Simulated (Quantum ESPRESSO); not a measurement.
The steps of a band-structure calculation for Lu (P-1, 2 atoms in the cell) with Quantum ESPRESSO.

Method of the run: PBE, PSlibrary PAW (PBE) pseudopotentials (plane waves; Quantum ESPRESSO).

Step 1 (scf):

```fortran
&control
 calculation = 'scf',
 prefix = 'lu',
 outdir = './work',
 pseudo_dir = './',
 tprnfor = .true.,
 tstress = .true.,
/
&system
 ibrav = 0,
 nat = 2,
 ntyp = 1,
 ecutwfc = 50,
 ecutrho = 400,
 occupations = 'smearing',
 smearing = 'gauss',
 degauss = 0.0073499,
 nbnd = 17,
/
&electrons
 conv_thr = 1.0d-10,
 mixing_beta = 0.7,
/
ATOMIC_SPECIES
Lu   174.9668  Lu.pbe-spdn-kjpaw_psl.1.0.0.UPF
ATOMIC_POSITIONS crystal
Lu    0.3320820000    0.6602320000    0.2486020000
Lu    0.6679180000    0.3397680000    0.7513980000
K_POINTS automatic
9 9 5  0 0 0
CELL_PARAMETERS angstrom
   3.5180500000     0.0000000000     0.0000000000
  -1.7590250000     3.0467210000     0.0000000000
   0.0000000000     0.0000000000     5.4460800000
```

Step 2 (bands):

```fortran
&control
 calculation = 'bands',
 prefix = 'lu',
 outdir = './work',
 pseudo_dir = './',
 verbosity = 'high',
/
&system
 ibrav = 0,
 nat = 2,
 ntyp = 1,
 ecutwfc = 50,
 ecutrho = 400,
 occupations = 'smearing',
 smearing = 'gauss',
 degauss = 0.0073499,
 nbnd = 18,
/
&electrons
 conv_thr = 1.0d-10,
 startingwfc = 'random',
 diago_thr_init = 1.0d-6,
 diagonalization = 'cg',
/
ATOMIC_SPECIES
Lu   174.9668  Lu.pbe-spdn-kjpaw_psl.1.0.0.UPF
ATOMIC_POSITIONS crystal
Lu    0.3320820000    0.6602320000    0.2486020000
Lu    0.6679180000    0.3397680000    0.7513980000
K_POINTS crystal_b
12
  0.00000000   0.00000000   0.00000000  10  ! G
  0.50000000   0.00000000   0.00000000   6  ! M
  0.33333333   0.33333333   0.00000000  12  ! K
  0.00000000   0.00000000   0.00000000   6  ! G
  0.00000000   0.00000000   0.50000000  10  ! A
  0.50000000   0.00000000   0.50000000   6  ! L
  0.33333333   0.33333333   0.50000000  12  ! H
  0.00000000   0.00000000   0.50000000   1  ! A
  0.50000000   0.00000000   0.50000000   6  ! L
  0.50000000   0.00000000   0.00000000   1  ! M
  0.33333333   0.33333333   0.00000000   6  ! K
  0.33333333   0.33333333   0.50000000   1  ! H
CELL_PARAMETERS angstrom
   3.5180500000     0.0000000000     0.0000000000
  -1.7590250000     3.0467210000     0.0000000000
   0.0000000000     0.0000000000     5.4460800000
```

Step 3 (bands.x):

```fortran
&bands
 prefix = 'lu',
 outdir = './work',
 filband = 'bands.dat',
 lsym = .false.,
/
```

Output of bands (abridged):

```
     file Lu.pbe-spdn-kjpaw_psl.1.0.0.UPF: wavefunction(s)  5S 5P 5D renormalized

     Atomic positions and unit cell read from directory:
     ./work/lu.save/

     Message from routine setup:
     using ibrav=0 with symmetry is DISCOURAGED, use correct ibrav instead
     G-vector sticks info
     --------------------
     sticks:   dense  smooth     PW     G-vecs:    dense   smooth      PW
   [... lines left out ...]
     unit-cell volume          =     393.9266 (a.u.)^3
   [... lines left out ...]

     number of k points=    77  Gaussian smearing, width (Ry)=  0.0073
                       cart. coord. in units 2pi/alat
        k(    1) = (   0.0000000   0.0000000   0.0000000), wk =   0.0259740
        k(    2) = (   0.0500000   0.0288675   0.0000000), wk =   0.0259740
        k(    3) = (   0.1000000   0.0577350   0.0000000), wk =   0.0259740
   [... 74 lines left out ...]

     Dense  grid:    53021 G-vectors     FFT dimensions: (  45,  45,  72)

     Smooth grid:    18725 G-vectors     FFT dimensions: (  30,  30,  48)

     The potential is recalculated from file :
     ./work/lu.save/charge-density

     Band Structure Calculation
     CG style diagonalization

     ethr =  1.00E-06,  avg # of iterations = 25.5

     End of band structure calculation

          k = 0.0000 0.0000 0.0000 (  2357 PWs)   bands (ev):

   -45.8492 -45.8121 -16.8292 -16.4030 -16.3932 -16.3118 -16.3066 -16.2716
     4.1851   7.8521  10.9003  12.3801  12.4228  12.8910  13.1380  13.2008
    13.5339  13.6947

          k = 0.0500 0.0289 0.0000 (  2371 PWs)   bands (ev):

   -45.8486 -45.8119 -16.8252 -16.4092 -16.3975 -16.3180 -16.3097 -16.2737
     4.2444   7.9117  10.8560  12.2067  12.4617  13.0026  13.0992  13.2347
    13.4523  13.6155

   [... 75 blocks of this kind left out ...]
```

Output of bands.x (abridged):

```
     Reading xml data from directory:

     ./work/lu.save/
     file Lu.pbe-spdn-kjpaw_psl.1.0.0.UPF: wavefunction(s)  5S 5P 5D renormalized

     G-vector sticks info
     --------------------
     sticks:   dense  smooth     PW     G-vecs:    dense   smooth      PW
     Sum        1213     595    187                53021    18725    3103

     Reading collected, re-writing distributed wavefunctions
     high-symmetry point:  0.0000 0.0000 0.0000   x coordinate   0.0000
     high-symmetry point:  0.5000 0.2887 0.0000   x coordinate   0.5774
     high-symmetry point:  0.3333 0.5774 0.0000   x coordinate   0.9107
     high-symmetry point:  0.0000 0.0000 0.0000   x coordinate   1.5774
     high-symmetry point:  0.0000 0.0000 0.3230   x coordinate   1.9003
     high-symmetry point:  0.5000 0.2887 0.3230   x coordinate   2.4777
     high-symmetry point:  0.3333 0.5774 0.3230   x coordinate   2.8110
     high-symmetry point:  0.0000 0.0000 0.3230   x coordinate   3.4777
     high-symmetry point:  0.5000 0.2887 0.3230   x coordinate   3.4777
     high-symmetry point:  0.5000 0.2887 0.0000   x coordinate   3.8007
     high-symmetry point:  0.3333 0.5774 0.0000   x coordinate   3.8007
     high-symmetry point:  0.3333 0.5774 0.3230   x coordinate   4.1237

     Plottable bands (eV) written to file bands.dat.gnu
     Bands written to file bands.dat

   JOB DONE.
```

The starting cell comes from a database of computed structures (which also holds hypothetical and non-ambient phases and stackings), without a prior relaxation at this level. Its atoms were displaced at random from the sites of space group no. 194. Spin-orbit coupling is off.
